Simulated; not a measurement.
O on the 1x1 (111) surface of fcc Pt, one in a 2x1 cell, energies for each (13.6 Å²). Energies are against ½ O2(g), without zero-point or thermal terms; each row is named by its start.

Calculation: PBE (plane waves to 420 eV, PAW).

Problem. Which site binds most strongly?
A. hollow Pt-Pt-Pt over Pt at depth 4.6 Å
B. top Pt
C. hollow Pt-Pt-Pt over Pt at depth 2.3 Å

Solution. A, hollow Pt-Pt-Pt over Pt at depth 4.6 Å. Adsorption energies: hollow Pt-Pt-Pt over Pt at depth 4.6 Å -0.82 eV; hollow Pt-Pt-Pt over Pt at depth 2.3 Å -0.59 eV; top Pt 0.26 eV.
